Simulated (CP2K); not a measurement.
## One base run on SiO2 (P4_12_12, 12 atoms in the cell) and variants with one or a few settings moved

```yaml
crystal:
  lattice:
    - [5.11697, 0.00000, 0.00000]
    - [0.00000, 5.11697, 0.00000]
    - [0.00000, 0.00000, 7.10658]
  atoms:
    - { symbol: Si, position: [0.69866, 0.69866, 0.50000] }
    - { symbol: Si, position: [0.80134, 0.19866, 0.75000] }
    - { symbol: Si, position: [0.30134, 0.30134, 0.00000] }
    - { symbol: Si, position: [0.19866, 0.80134, 0.25000] }
    - { symbol: O, position: [0.89357, 0.76139, 0.32011] }
    - { symbol: O, position: [0.73861, 0.39357, 0.57011] }
    - { symbol: O, position: [0.10643, 0.23861, 0.82011] }
    - { symbol: O, position: [0.26139, 0.60643, 0.07011] }
    - { symbol: O, position: [0.39357, 0.73861, 0.42989] }
    - { symbol: O, position: [0.23861, 0.10643, 0.17989] }
    - { symbol: O, position: [0.60643, 0.26139, 0.92989] }
    - { symbol: O, position: [0.76139, 0.89357, 0.67989] }
```

Base run A: PBE, GPW, DZVP-MOLOPT-SR-GTH basis, GTH-PBE potentials (GTH_POTENTIALS) (CP2K), self-consistent single point.

Its settings: CUTOFF = 450 Ry; REL_CUTOFF = 50 Ry; SMEAR/METHOD = GAUSSIAN; SIGMA = 0.01 eV; KPOINTS/SCHEME = MACDONALD 5 5 4 0.1 0.1 0; XC_FUNCTIONAL = PBE; Si/BASIS_SET = DZVP-MOLOPT-SR-GTH-q4; Si/POTENTIAL = GTH-PBE-q4; O/BASIS_SET = DZVP-MOLOPT-SR-GTH-q6; O/POTENTIAL = GTH-PBE-q6; METHOD = GPW; EPS_DEFAULT = 1e-10; NGRIDS = 4; SCF_GUESS = ATOMIC; EPS_SCF = 1e-06; MAX_SCF = 100; ADDED_MOS = 11; MIXING/METHOD = BROYDEN_MIXING; MIXING/ALPHA = 0.2; MIXING/NBUFFER = 10.

The starting cell comes from a database of computed structures (which also holds hypothetical and non-ambient phases and stackings), without a prior relaxation at this level. Its lattice was rescaled by a random factor within 2.5 % of one. Values carry the incompleteness of an atom-centred basis. In the base run, with a pressure of about -6 GPa the cell is away from its equilibrium volume at this level.

ΔF is the free energy per atom less that of run A. A dash stands where there is no value to compare (another energy zero or no entropy term, no result, no spin, no clean gap, or a mesh too coarse for one). Total energies depend on the potentials, the functional and any Hubbard or dispersion term, so they are compared only between runs that share all of them.

Run A gave: pressure (GPa) -6.22; largest force (eV/Å) 0.347; gap on the mesh (eV) 6.299; k-points 50; basis size 156.

Runs:
- B: ADDED_MOS: 11 → 1
- C: FULL_GRID: default → T
- D: XC_FUNCTIONAL: PBE → GGA_X_PW91 + GGA_C_PW91 [PW91]
- E: lattice scaled by 1.03
- F: SCF_GUESS: ATOMIC → RANDOM
- G: Si/BASIS_SET: DZVP-MOLOPT-SR-GTH-q4 → TZV2P-MOLOPT-PBE-GTH-q4; O/BASIS_SET: DZVP-MOLOPT-SR-GTH-q6 → TZV2P-MOLOPT-PBE-GTH-q6; the GTH-PBE potentials also come from another file: GTH_POTENTIALS → POTENTIAL_UZH
- H: NGRIDS: 4 → 5

**Question.** What does run G change against A?

**Answer.** The pressure goes from -6.22 to -7.82 GPa, the largest force goes from 0.347 to 0.583 eV/Å and the gap on the mesh goes from 6.299 to 5.572 eV.

| run | ΔF (meV/atom) | pressure (GPa) | largest force (eV/Å) | gap on the mesh (eV) | k-points | basis size |
|---|---|---|---|---|---|---|
| A | 0.00 | -6.22 | 0.347 | 6.299 | 50 | 156 |
| B | 0.00 | -6.22 | 0.347 | 6.299 | 50 | 156 |
| C | 0.00 | -6.22 | 0.347 | 6.299 | 100 | 156 |
| D | – | -6.55 | 0.363 | 6.324 | 50 | 156 |
| E | 101.1 | -15.53 | 0.972 | 5.163 | 50 | 156 |
| F | 0.00 | -6.22 | 0.347 | 6.299 | 50 | 156 |
| G | – | -7.82 | 0.583 | 5.572 | 50 | 348 |
| H | 0.00 | -6.22 | 0.347 | 6.299 | 50 | 156 |
